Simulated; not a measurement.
Consider C vacancy in 4H silicon carbide with all lengths changed by -1 %, charge state +2. These are PBE, PAW (plane waves to 420 eV) values and carry that method's errors.

72-site cell at the strained lattice (strain from the relaxed PBE one, atoms relaxed), a 2×2×2 k-point mesh shifted by half a step along c, smearing 0.01 eV, spin-restricted, no finite-size correction. No zero-point or tunnelling terms. The charge state is imposed; whether it is stable for some Fermi level was not computed. Forms of the defect that were not tried may lie lower.

The step: one C atom jumps into the vacancy from a nearby C site in the same basal layer, both of them quasi-cubic (k) sites; the atom moves 3.04 Å along (-0.99, -0.99, 0.00) of the unit cell; the moving atom starts with neighbours Si at 1.85, 2 Si at 1.88, Si at 1.90 Å and ends with Si at 1.85, 2 Si at 1.88, Si at 1.90 Å.

Question: Give the migration barrier of this step at the level PBE, PAW.

Answer: 5.29 eV, the same both ways. At the saddle the moving atom has neighbours Si at 1.77, 2 Si at 2.17, 2 Si at 2.20 Å. The saddle point's order was not checked, and it lies on a symmetry element of the cell, where a band can be held.
